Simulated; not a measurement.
P on the Si site + As on the Si site in silicon (start: the Si site; Si 2.37 Å away; 216-site cell, 2×2×2 shifted sampling). Level of theory: PBE, PAW (plane waves to 420 eV). Total energies of the localised charge states, counted from that of charge +2, and their image corrections (point charge with alignment); the host's valence-band maximum lies at 6.004 eV on the cells' energy zero and its gap is 0.61 eV.

```
charge         moment (μB)  E − E(first) (eV)  correction (eV)
------  ------------------  -----------------  ---------------
+2      not spin-polarised              0.000            0.415
+1                     1.0              6.439            0.119
0       not spin-polarised             12.936            0.000
```

**Question.** Derive the transition levels above the valence-band maximum and say which of them are thermodynamic.

**Answer.** A level is the Fermi energy at which two charges have equal formation energy: ε(q/q′) = [E(q′) + corr(q′) − E(q) − corr(q)] / (q − q′) − E_VBM.
ε(+2/+1) = [(6.439 + 0.119) − (0.000 + 0.415)] / 1 − 6.004 = 0.14 eV
ε(+1/0) = [(12.936 + 0.000) − (6.439 + 0.119)] / 1 − 6.004 = 0.37 eV
Thermodynamic levels at least 0.1 eV inside the gap: (+2/+1) at 0.14 eV; (+1/0) at 0.37 eV. They hold to tenths of an eV in this cell. Charges with a result: +2, +1, 0. Others weren't obtained, and one of them could lie lower, also by skipping a charge. The geometries come from one start.
